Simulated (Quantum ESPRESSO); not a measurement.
Quantum ESPRESSO run on the (100) slab of Mg2Sn (cut from a parent of space group no. 225; 6 atoms in the cell): self-consistent single point.

Computed with PBE, GBRV 1.5 ultrasoft (PBE) pseudopotentials (plane waves; Quantum ESPRESSO 7.5).

```
Mg2Sn
1.0
    4.78026     0.00000     0.00000
   -4.78026     4.78026     0.00000
    0.00000     0.00000    15.07020
Mg Sn
4 2
Cartesian
  0.00000   2.39013   5.00001
  2.39013   0.00000   5.00001
  2.39013   0.00000   8.38010
  0.00000   2.39013   8.38010
  0.00000   0.00000  10.07019
 -2.39013   2.39013   6.68999
```

Reference input (self-consistent single point, DFT, PBE, plane waves, GBRV 1.5 ultrasoft (PBE) pseudopotentials): ecutwfc = 40 Ry; ecutrho = 200 Ry; occupations = smearing; smearing = methfessel-paxton; degauss = 0.019992 Ry; potentials = {Mg: mg_pbe_v1.4.uspp.F.UPF, Sn: sn_pbe_v1.4.uspp.F.UPF}; K_POINTS = automatic 5 5 1 0 0 0; conv_thr = 1e-10 Ry; mixing_beta = 0.4. This run's input differs from it in these lines:

```diff
@@ -15,3 +15,3 @@
     smearing = 'methfessel-paxton'
-    degauss = 0.019992
+    degauss = 0.0073499
 /
@@ -36,3 +36,3 @@
 K_POINTS {automatic}
-5 5 1  0 0 0
+8 8 1  0 0 0
```

Output, abridged:

```
     Self-consistent Calculation

     iteration #  1     ecut=    40.00 Ry     beta= 0.40

     negative rho (up, down):  1.763E-05 0.000E+00

     WARNING: integrated charge=    68.00074404, expected=    68.00000000

     total energy              =    -817.56176922 Ry
     estimated scf accuracy    <       6.37822815 Ry

     iteration #  2     ecut=    40.00 Ry     beta= 0.40

     negative rho (up, down):  6.449E-07 0.000E+00

     WARNING: integrated charge=    68.00066679, expected=    68.00000000

     total energy              =    -816.58888277 Ry
     estimated scf accuracy    <      38.90022879 Ry

     iteration #  3     ecut=    40.00 Ry     beta= 0.40

     negative rho (up, down):  8.569E-08 0.000E+00

     WARNING: integrated charge=    68.00043692, expected=    68.00000000

     total energy              =    -819.49839480 Ry
     estimated scf accuracy    <       0.82420718 Ry

   [... 10 blocks of this kind left out ...]

     iteration # 14     ecut=    40.00 Ry     beta= 0.40

     negative rho (up, down):  3.983E-08 0.000E+00

     total energy              =    -819.64417703 Ry
     estimated scf accuracy    <          6.2E-10 Ry

     iteration # 15     ecut=    40.00 Ry     beta= 0.40

     negative rho (up, down):  3.874E-08 0.000E+00
     End of self-consistent calculation

     the Fermi energy is     0.7652 ev

!    total energy              =    -819.64417702 Ry
     estimated scf accuracy    <          7.1E-11 Ry
     smearing contrib. (-TS)   =      -0.00044015 Ry
     internal energy E=F+TS    =    -819.64373687 Ry

     convergence has been achieved in  15 iterations

     negative rho (up, down):  3.874E-08 0.000E+00

     Forces acting on atoms (cartesian axes, Ry/au):

     atom    1 type  1   force =     0.00000000    0.00000000    0.00056537
     atom    2 type  1   force =     0.00000000    0.00000000    0.00056537
     atom    3 type  1   force =     0.00000000    0.00000000    0.00950854
     atom    4 type  1   force =     0.00000000    0.00000000    0.00950854
     atom    5 type  2   force =     0.00000000   -0.00000000    0.00753601
   [... lines left out ...]
     Total force =     0.031696     Total SCF correction =     0.000023
   [... lines left out ...]

     negative rho (up, down):  3.874E-08 0.000E+00
          total   stress  (Ry/bohr**3)                   (kbar)     P=        0.16
  -0.00002015   0.00000000   0.00000000           -2.96        0.00        0.00
   0.00000000  -0.00002015   0.00000000            0.00       -2.96        0.00
   0.00000000   0.00000000   0.00004350            0.00        0.00        6.40

   JOB DONE.
```

The run converged in 15 iterations. Against the reference run the free energy rises by 18.8 meV/atom and the largest force goes from 0.619 to 0.712 eV/Å. The full log also holds: “WARNING: integrated charge=    68.00074404, expected=    68.00000000”. The full log also holds: “WARNING: integrated charge=    68.00066679, expected=    68.00000000”.

The starting cell comes from a database of computed structures (which also holds hypothetical and non-ambient phases and stackings), without a prior relaxation at this level. The slab is cut from that crystal, and its faces are unrelaxed. The two faces of this cut differ, and no dipole correction was used.

Cost on one core of a shared machine: roughly 5 min.
